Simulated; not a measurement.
Starting structure for the (210) surface of bcc Rb in its 1x1 cell, outermost plane spacing 1.27 Å in the ideal cut.

```yaml
crystal:
  lattice:
    - [5.67000, 0.00000, 0.00000]
    - [0.00000, 12.67851, 0.00000]
    - [0.00000, 0.00000, 26.50000]
  atoms:
    - { symbol: Rb, position: [0.50000, 0.30000, 0.30863] }
    - { symbol: Rb, position: [0.00000, 0.60000, 0.35647] }
    - { symbol: Rb, position: [0.50000, 0.90000, 0.40431] }
    - { symbol: Rb, position: [0.00000, 0.20000, 0.45216] }
    - { symbol: Rb, position: [0.50000, 0.50000, 0.50000] }
    - { symbol: Rb, position: [0.00000, 0.80000, 0.54784] }
    - { symbol: Rb, position: [0.50000, 0.10000, 0.59569] }
    - { symbol: Rb, position: [0.00000, 0.40000, 0.64353] }
    - { symbol: Rb, position: [0.50000, 0.70000, 0.69137] }
```

Level of theory: PBE (plane waves to 420 eV, PAW).

Slab: 9 atoms, 10.1 Å thick at the start (thin: gaps and levels are the slab's own); k 7x3x1, smearing 0.1 eV, dipole-corrected; all atoms relaxed; held to the start's symmetry, so lower structures may exist; no spin, no spin-orbit, no U.

Question: Which atoms move most when this structure relaxes, how far, and what energy is gained?

Answer: the energy falls by 0.036 eV. Moves over a fifth of the largest (Å, atoms counted from 1):

| atom | Δx | Δy | Δz |
|---|---|---|---|
| Rb3 | 0.00 | 0.17 | -0.45 |
| Rb7 | 0.00 | -0.17 | 0.45 |
| Rb4 | 0.00 | -0.08 | 0.45 |
| Rb6 | 0.00 | 0.08 | -0.45 |
| Rb1 | 0.00 | -0.20 | 0.40 |
| Rb9 | 0.00 | 0.20 | -0.40 |

Path of the relaxation:

```
step  E − E_final (eV)  largest force component (eV/Å)
----  ----------------  ------------------------------
1                0.036                           0.024
2                0.034                           0.023
3                0.013                           0.017
4                0.003                           0.010
5                0.001                           0.014
6                0.000                           0.003
```
